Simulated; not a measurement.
A geometry from early in the relaxation of Hf on a Zn site (middle of the slab) in a 2x2 cell of the 1x1 (10-10) surface of wurtzite ZnO (cut with top plane O + Zn).

Host crystal: wurtzite ZnO, with a band gap (PBE, scalar-relativistic without spin-orbit coupling).

```yaml
crystal:
  lattice:
    - [6.55898, 0.00000, 0.00000]
    - [0.00000, 10.58758, 0.00000]
    - [0.00000, 0.00000, 28.50000]
  atoms:
    - { symbol: O, position: [0.25000, 0.18872, 0.33452] }
    - { symbol: O, position: [0.25000, 0.68872, 0.33452] }
    - { symbol: O, position: [0.75000, 0.18872, 0.33452] }
    - { symbol: O, position: [0.75000, 0.68872, 0.33452] }
    - { symbol: Zn, position: [0.25000, 0.51563, 0.34633] }
    - { symbol: Zn, position: [0.25000, 0.01563, 0.34633] }
    - { symbol: Zn, position: [0.75000, 0.51563, 0.34633] }
    - { symbol: Zn, position: [0.75000, 0.01563, 0.34633] }
    - { symbol: O, position: [0.00000, 0.43607, 0.36753] }
    - { symbol: O, position: [0.00000, 0.93607, 0.36753] }
    - { symbol: O, position: [0.50000, 0.43607, 0.36753] }
    - { symbol: O, position: [0.50000, 0.93607, 0.36753] }
    - { symbol: Zn, position: [0.00000, 0.24739, 0.36289] }
    - { symbol: Zn, position: [0.00000, 0.74739, 0.36289] }
    - { symbol: Zn, position: [0.50000, 0.24739, 0.36289] }
    - { symbol: Zn, position: [0.50000, 0.74739, 0.36289] }
    - { symbol: O, position: [0.00000, 0.18588, 0.43285] }
    - { symbol: O, position: [0.00000, 0.68588, 0.43285] }
    - { symbol: O, position: [0.50000, 0.18588, 0.43285] }
    - { symbol: O, position: [0.50000, 0.68588, 0.43285] }
    - { symbol: Zn, position: [0.00000, 0.49800, 0.43628] }
    - { symbol: Zn, position: [0.00000, 0.99800, 0.43628] }
    - { symbol: Zn, position: [0.50000, 0.49800, 0.43628] }
    - { symbol: Zn, position: [0.50000, 0.99800, 0.43628] }
    - { symbol: O, position: [0.25000, 0.43507, 0.46746] }
    - { symbol: O, position: [0.25000, 0.93507, 0.46746] }
    - { symbol: O, position: [0.75000, 0.43507, 0.46746] }
    - { symbol: O, position: [0.75000, 0.93507, 0.46746] }
    - { symbol: Hf, position: [0.25000, 0.24524, 0.46515] }
    - { symbol: Zn, position: [0.25000, 0.74524, 0.46515] }
    - { symbol: Zn, position: [0.75000, 0.24524, 0.46515] }
    - { symbol: Zn, position: [0.75000, 0.74524, 0.46515] }
    - { symbol: O, position: [0.25000, 0.18507, 0.53254] }
    - { symbol: O, position: [0.25000, 0.68507, 0.53254] }
    - { symbol: O, position: [0.75000, 0.18507, 0.53254] }
    - { symbol: O, position: [0.75000, 0.68507, 0.53254] }
    - { symbol: Zn, position: [0.25000, 0.49524, 0.53485] }
    - { symbol: Zn, position: [0.25000, 0.99524, 0.53485] }
    - { symbol: Zn, position: [0.75000, 0.49524, 0.53485] }
    - { symbol: Zn, position: [0.75000, 0.99524, 0.53485] }
    - { symbol: O, position: [0.00000, 0.43588, 0.56715] }
    - { symbol: O, position: [0.00000, 0.93588, 0.56715] }
    - { symbol: O, position: [0.50000, 0.43588, 0.56715] }
    - { symbol: O, position: [0.50000, 0.93588, 0.56715] }
    - { symbol: Zn, position: [0.00000, 0.24800, 0.56372] }
    - { symbol: Zn, position: [0.00000, 0.74800, 0.56372] }
    - { symbol: Zn, position: [0.50000, 0.24800, 0.56372] }
    - { symbol: Zn, position: [0.50000, 0.74800, 0.56372] }
    - { symbol: O, position: [0.00000, 0.18608, 0.63247] }
    - { symbol: O, position: [0.00000, 0.68608, 0.63247] }
    - { symbol: O, position: [0.50000, 0.18608, 0.63247] }
    - { symbol: O, position: [0.50000, 0.68608, 0.63247] }
    - { symbol: Zn, position: [0.00000, 0.49739, 0.63711] }
    - { symbol: Zn, position: [0.00000, 0.99739, 0.63711] }
    - { symbol: Zn, position: [0.50000, 0.49739, 0.63711] }
    - { symbol: Zn, position: [0.50000, 0.99739, 0.63711] }
    - { symbol: O, position: [0.25000, 0.43872, 0.66548] }
    - { symbol: O, position: [0.25000, 0.93872, 0.66548] }
    - { symbol: O, position: [0.75000, 0.43872, 0.66548] }
    - { symbol: O, position: [0.75000, 0.93872, 0.66548] }
    - { symbol: Zn, position: [0.25000, 0.26563, 0.65367] }
    - { symbol: Zn, position: [0.25000, 0.76563, 0.65367] }
    - { symbol: Zn, position: [0.75000, 0.26563, 0.65367] }
    - { symbol: Zn, position: [0.75000, 0.76563, 0.65367] }
```

Slab: 64 atoms, 9.4 Å thick at the start (thin: gaps and levels are the slab's own); k 3x2x1, smearing 0.01 eV, dipole-corrected; one frame; held to the start's symmetry, so lower structures may exist; spin-polarised, no spin-orbit, no U.

Problem. Which of the free atoms feel forces over three tenths of the largest with PBE, and what are they? Held atoms (counted from 1): 1, 2, 3, 4, 5, 6, 7, 8, 13, 14, 15, 16.

Solution. 

```
atom  Fx (eV/Å)     Fy     Fz
----  ---------  -----  -----
Zn22      -0.27  -1.32  -0.24
Zn24       0.27  -1.32  -0.24
O33        0.00   0.33  -1.26
Zn45      -0.74   0.30   0.97
Zn47       0.74   0.30   0.97
Zn21      -0.74   0.81  -0.60
Zn23       0.74   0.81  -0.60
O25        0.00  -1.25  -0.01
Zn37       0.00   0.72   1.02
Zn38       0.00  -1.14   0.48
Zn31       0.00   0.54   0.80
O17        0.46   0.38   0.36
O19       -0.46   0.38   0.36
O26        0.00   0.66   0.01
O35        0.00   0.07  -0.48
O9         0.08  -0.32   0.34
O11       -0.08  -0.32   0.34
O27        0.00  -0.46  -0.07
Hf29       0.00   0.16   0.41
O41        0.17  -0.24  -0.33
O43       -0.17  -0.24  -0.33
O28        0.00   0.40  -0.16
O49        0.06   0.03  -0.40
O51       -0.06   0.03  -0.40
```
